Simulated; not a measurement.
Start of a relaxation of fcc Au (1 1 1) on beta Ga2O3 (-2 0 1) (film strained to the substrate, faces as cut), prepared with a machine-learned potential:

```
CELL_PARAMETERS angstrom
      3.08342     0.00000    -0.00921
      1.54171     7.48293    -0.00090
      1.09091    -0.61226    21.15826
ATOMIC_POSITIONS crystal
  Ga 0.93218 0.02173 0.05345
  Ga 0.22264 0.40376 0.04777
  Ga 0.54544 0.72018 0.13910
  Ga 0.79659 0.25033 0.18938
  Ga 0.10576 0.57444 0.27599
  Ga 0.42015 0.94519 0.27638
  Ga 0.73238 0.26917 0.36257
  Ga 0.93388 0.80254 0.41405
  Ga 0.21051 0.12066 0.50513
  Ga 0.56150 0.50036 0.49896
  O  0.45048 0.94506 0.10489
  O  0.89287 0.03092 0.22852
  O  0.54872 0.70407 0.22777
  O  0.80448 0.26716 0.09991
  O  0.22746 0.37037 0.21560
  O  0.11113 0.60991 0.10858
  O  0.63335 0.48873 0.32404
  O  0.03911 0.57801 0.44896
  O  0.71047 0.25413 0.45201
  O  0.96366 0.81568 0.32539
  O  0.36865 0.91135 0.44578
  O  0.30078 0.14811 0.33710
  Au 0.44357 0.60167 0.61048
  Au 0.77516 0.93290 0.60951
  Au 0.10590 0.26274 0.61459
  Au 0.50979 0.37093 0.72451
  Au 0.84547 0.70304 0.72236
  Au 0.18092 0.03167 0.72267
  Au 0.59889 0.14517 0.83348
  Au 0.92324 0.48451 0.83524
  Au 0.26565 0.81320 0.83563
  Au 0.71738 0.91977 0.94895
  Au 0.04352 0.25642 0.94479
  Au 0.37013 0.58768 0.94953
```

These are PBE (plane waves to 420 eV, PAW) values and carry that method's errors. Scalar-relativistic, without spin–orbit coupling; the runs are not spin-polarised. Its k-point mesh 10×4×1, Fermi–Dirac width 0.05 eV.

Held fixed: cell quantities a, b, gamma; free forces relaxed under 0.04 eV/Å.

Problem. What does it relax into, and how much energy is released?

Solution. The energy falls by 0.659 eV, and the end has space group P1.

```
CELL_PARAMETERS angstrom
      3.08241     0.00141    -0.07953
      1.54542     7.47776     0.25673
      0.60690     0.21684    20.87358
ATOMIC_POSITIONS crystal
  Ga 0.78715 0.06428 0.05024
  Ga 0.09462 0.44506 0.04870
  Ga 0.44326 0.74816 0.13773
  Ga 0.68294 0.27038 0.18898
  Ga 0.02903 0.57483 0.27772
  Ga 0.34404 0.94492 0.27720
  Ga 0.69041 0.24943 0.36592
  Ga 0.92907 0.77127 0.41715
  Ga 0.27680 0.07453 0.50619
  Ga 0.58519 0.45526 0.50465
  O  0.32799 0.98118 0.10236
  O  0.79638 0.04224 0.22858
  O  0.45966 0.71481 0.22809
  O  0.66648 0.30436 0.09730
  O  0.12517 0.38487 0.21550
  O  0.99797 0.63999 0.10790
  O  0.57675 0.47760 0.32638
  O  0.04472 0.53819 0.45245
  O  0.70606 0.21524 0.45757
  O  0.91283 0.80497 0.32683
  O  0.37447 0.87935 0.44703
  O  0.24816 0.13501 0.33940
  Au 0.49663 0.63700 0.60735
  Au 0.83437 0.96031 0.60315
  Au 0.16161 0.30661 0.60258
  Au 0.62020 0.38416 0.72094
  Au 0.95218 0.72040 0.72148
  Au 0.28486 0.05451 0.71971
  Au 0.74304 0.13678 0.83389
  Au 0.07846 0.46653 0.83519
  Au 0.41270 0.80042 0.83341
  Au 0.87048 0.88386 0.94740
  Au 0.20578 0.21438 0.95216
  Au 0.53234 0.56066 0.95196
```
